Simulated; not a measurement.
The parent structure is Ir in the simple cubic structure (space group Pm-3m, No. 221; a = 2.542 Å; a hypothetical phase, not in the database extracts checked; relaxed with 0.1 eV smearing). Axes: x, y, z lie along the cube axes.

Perturbation: biaxial strain −1.05 %, plane normal [111], relaxed out of plane (Cartesian); in-plane vectors clamped, the third vector and the atoms free.

Levels (PAW): PBEsol (420 eV, scalar-relativistic without spin-orbit coupling); PBEsol+SOC (420 eV, spin-orbit coupling included).

The geometry is relaxed with PBEsol.

- PBEsol pressure = 1.1 GPa

With PBEsol+SOC at the same geometry, the pressure rises by 1.2 GPa (1.1 GPa → 2.3 GPa).

Single points use the geometry relaxed with PBEsol. Differences between runs with and without spin-orbit coupling are approximate. Whether these cells are dynamically stable was not tested. Both runs are non-magnetic.
